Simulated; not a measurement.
(AlSb)6/(InAs)6 zinc blende (001) superlattice on AlSb +2.0%

A (001) superlattice of 6 double layers of AlSb and 6 of InAs (both in the zinc blende type), in-plane lattice that of AlSb strained by +2 %; the cell holds Al6Sb6In6As6; its two interfaces are unlike, and offsets are their mean.

Computed with PBE (plane waves to 420 eV, PAW). Spin–orbit coupling is left out; with elements this heavy it can move edges by tenths of an eV. Its k-point mesh 7×7×1, Fermi–Dirac width 0.01 eV.

| Quantity | Result |
|---|---|
| period | 36.29 Å |
| in-plane lattice vector | 4.492 Å |
| strain of bulk AlSb held on this lattice, in plane and along the normal | +2.04 %, then -1.97 % |
| strain of bulk InAs held on this lattice, in plane and along the normal | +2.67 %, then -2.95 % |
| PBE gap of the superlattice over the mesh and listed points off it | 0.07 eV |

```xyz
24
Lattice="4.4916 0.0000 0.0000 0.0000 4.4916 0.0000 0.0000 0.0000 36.2906" Properties=species:S:1:pos:R:3 pbc="T T T"
Al     0.0000     0.0000    -0.1247
Sb     2.2458     0.0000     1.3902
Al     2.2458     2.2458     2.9111
Sb     0.0000     2.2458     4.4373
Al     0.0000     0.0000     5.9628
Sb     2.2458     0.0000     7.4871
Al     2.2458     2.2458     9.0129
Sb     0.0000     2.2458    10.5364
Al     0.0000     0.0000    12.0624
Sb     2.2458     0.0000    13.5861
Al     2.2458     2.2458    15.1157
Sb     0.0000     2.2458    16.6188
In     0.0000     0.0000    18.3580
As     2.2458     0.0000    19.8615
In     2.2458     2.2458    21.3671
As     0.0000     2.2458    22.8664
In     0.0000     0.0000    24.3688
As     2.2458     0.0000    25.8700
In     2.2458     2.2458    27.3713
As     0.0000     2.2458    28.8731
In     0.0000     0.0000    30.3735
As     2.2458     0.0000    31.8756
In     2.2458     2.2458    33.3744
As     0.0000     2.2458    34.8974
```
